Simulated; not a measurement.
Base system: BN in the wurtzite structure (space group P6_3mc, No. 186; a = 2.5410 Å, c = 4.2033 Å). Axes: x lies along a and z along c of the hexagonal cell.

Level of theory: PBEsol, no spin-orbit coupling.

Strains are applied to the cell and any free atomic positions relax; under biaxial strain the out-of-plane vector relaxes too.

One change was made to it. Results:

The valence-band top at Γ (three highest levels, from the VBM) goes from 0.00, 0.00, -0.28 eV to 0.00, 0.00, -0.16 eV; the electron mass goes from 0.30 mₑ along c, 0.50 mₑ across (at K) to 0.30 mₑ out of plane, 0.49 mₑ in plane (at K); the smallest direct gap falls by 0.50 eV (8.21 eV → 7.71 eV); the band gap rises by 0.22 eV (4.96 eV → 5.18 eV).

Problem. What was done to the base?
A) biaxial strain +0.60 %, plane normal [001], relaxed out of plane
B) biaxial strain +3.00 %, plane normal [001], relaxed out of plane

Solution. B, biaxial strain +3.00 %, plane normal [001], relaxed out of plane. For comparison, the valence-band top at Γ in the other runs: biaxial strain +2.40 %, plane normal [001], relaxed out of plane gives 0.00, 0.00, -0.17 eV; biaxial strain +0.60 %, plane normal [001], relaxed out of plane gives 0.00, 0.00, -0.24 eV.

Effective masses come from finite differences of ±0.01 Å⁻¹. Whether these cells are dynamically stable was not tested.
